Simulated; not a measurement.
Consider this model of liquid or glassy (it is in mid-quench) Hf$_{10}$Si$_{10}$O$_{31}$N$_{6}$. The frame is taken from the quench, at a set temperature of 1485 K (mean kinetic temperature of the ramp that ends there 1612 K), run with the CHGNet potential and a short-range wall. O and N atoms were pushed apart under 1.9 Å during the dynamics, to hinder bonds among them. The volume is set by the preparation, not predicted. It is a model cell: composition and starting density were chosen by hand, and all elements were melted together. The stretch lasted under a few ps.

```
Hf10N6O31Si10
1.0
    9.15268     0.00000     0.00000
    0.00000     9.15268     0.00000
    0.00000     0.00000     9.15268
Hf Si O N
10 10 31 6
Direct
  0.69715   0.65737   0.11084
  0.97540   0.09054   0.90246
  0.10476   0.36879   0.80320
  0.52965   0.43657   0.38290
  0.38774   0.31403   0.03764
  0.67026   0.21486   0.79816
  0.05820   0.73236   0.94832
  0.64392   0.90124   0.74817
  0.19160   0.25763   0.34953
  0.51979   0.56402   0.81685
  0.68916   0.10831   0.42233
  0.40815   0.06619   0.53267
  0.21748   0.97668   0.77312
  0.80034   0.69824   0.43297
  0.21069   0.99385   0.11412
  0.35076   0.68225   0.56029
  0.95209   0.96869   0.28010
  0.47403   0.88590   0.29798
  0.01950   0.49758   0.16021
  0.04796   0.57527   0.60970
  0.04607   0.90941   0.75593
  0.56502   0.50455   0.05029
  0.91531   0.80765   0.35283
  0.79829   0.07303   0.28716
  0.69569   0.76864   0.56164
  0.25030   0.89241   0.94685
  0.30050   0.21582   0.52480
  0.35311   0.44447   0.22438
  0.88186   0.25884   0.76718
  0.74411   0.03675   0.55714
  0.69271   0.57793   0.34066
  0.18248   0.67261   0.52491
  0.89764   0.60208   0.54399
  0.65683   0.43434   0.77470
  0.33070   0.89045   0.20741
  0.06332   0.39540   0.58980
  0.67678   0.29381   0.41559
  0.02441   0.39600   0.02038
  0.57351   0.23739   0.98952
  0.17262   0.62636   0.10104
  0.32060   0.40961   0.85765
  0.61309   0.80676   0.22615
  0.04132   0.42097   0.31157
  0.67258   0.74323   0.90299
  0.76671   0.01891   0.86306
  0.42865   0.78791   0.44998
  0.43432   0.52540   0.54898
  0.39668   0.72378   0.73215
  0.06851   0.06325   0.37700
  0.90148   0.62228   0.15174
  0.28550   0.96094   0.60076
  0.16759   0.15089   0.81901
  0.02643   0.94419   0.09566
  0.05974   0.59849   0.78801
  0.51581   0.08244   0.70148
  0.28101   0.14488   0.14537
  0.51933   0.05849   0.36699
```

Computed with PBE, scalar-relativistic without spin-orbit coupling (plane waves to 420 eV, PAW). Sampling: the zone centre alone; Fermi-Dirac width 0.1 eV; no spin polarisation.

Task: What static pressure (without the ions' kinetic part) does the frame have on this sampling and cutoff?

Result: 5.80 GPa

Task: List the forces that the calculation returns.

Result: 
| atom | Fx | Fy | Fz |
|---|---|---|---|
| Hf1 | -1.87 | -0.51 | -1.59 |
| Hf2 | -1.20 | -0.57 | -1.35 |
| Hf3 | -0.73 | -0.10 | -0.21 |
| Hf4 | -0.39 | 0.81 | -2.01 |
| Hf5 | -0.27 | 0.56 | 1.85 |
| Hf6 | -0.69 | 2.01 | -0.47 |
| Hf7 | 1.89 | 0.53 | 2.29 |
| Hf8 | -0.47 | -2.22 | -6.09 |
| Hf9 | -2.10 | -0.57 | -1.63 |
| Hf10 | -2.48 | 1.00 | 3.48 |
| Si11 | 0.29 | 2.94 | -3.98 |
| Si12 | 1.70 | 2.14 | 2.48 |
| Si13 | -0.39 | 0.36 | -0.84 |
| Si14 | -1.14 | 0.51 | 3.48 |
| Si15 | 0.99 | -5.75 | -1.28 |
| Si16 | 0.09 | 1.20 | 0.98 |
| Si17 | -1.38 | 1.24 | 0.60 |
| Si18 | 0.35 | -0.20 | 2.56 |
| Si19 | 5.16 | 1.09 | -1.11 |
| Si20 | 2.85 | -0.25 | -1.49 |
| O21 | -0.39 | 0.10 | 1.95 |
| O22 | -0.67 | 0.84 | -0.78 |
| O23 | -0.34 | 0.59 | -0.55 |
| O24 | 1.86 | -1.26 | -1.93 |
| O25 | -0.64 | 0.32 | 0.84 |
| O26 | 0.20 | 0.66 | -1.66 |
| O27 | 1.98 | 0.46 | -0.90 |
| O28 | 1.29 | -2.91 | 2.47 |
| O29 | 2.31 | -0.98 | 2.49 |
| O30 | 2.11 | -1.49 | 5.40 |
| O31 | 0.38 | 0.27 | -0.19 |
| O32 | -2.01 | -1.14 | 0.42 |
| O33 | -2.46 | 0.49 | -2.13 |
| O34 | 2.12 | -2.22 | -2.45 |
| O35 | -2.10 | -0.70 | -1.03 |
| O36 | 1.75 | 0.27 | 0.25 |
| O37 | -0.45 | -1.33 | 0.86 |
| O38 | -0.53 | -2.33 | -1.37 |
| O39 | 0.85 | -1.30 | -0.16 |
| O40 | -2.72 | -0.60 | -0.63 |
| O41 | 1.39 | 1.48 | -0.60 |
| O42 | -0.70 | 1.80 | -0.17 |
| O43 | 0.54 | -1.07 | 0.46 |
| O44 | -0.71 | -1.46 | 0.43 |
| O45 | 1.11 | 0.38 | 1.68 |
| O46 | 1.25 | 1.22 | -2.78 |
| O47 | 0.41 | -1.19 | 1.08 |
| O48 | 0.04 | 1.02 | -0.87 |
| O49 | 1.04 | 0.99 | -1.15 |
| O50 | -0.71 | 1.11 | -1.65 |
| O51 | -1.96 | -1.50 | 1.96 |
| N52 | 0.92 | -0.16 | 0.75 |
| N53 | -1.12 | 1.33 | 1.76 |
| N54 | 0.16 | -0.29 | 0.37 |
| N55 | -1.32 | -0.54 | -0.74 |
| N56 | 0.02 | 6.32 | 1.41 |
| N57 | -3.09 | -1.39 | 1.47 |
(forces in eV/Å)
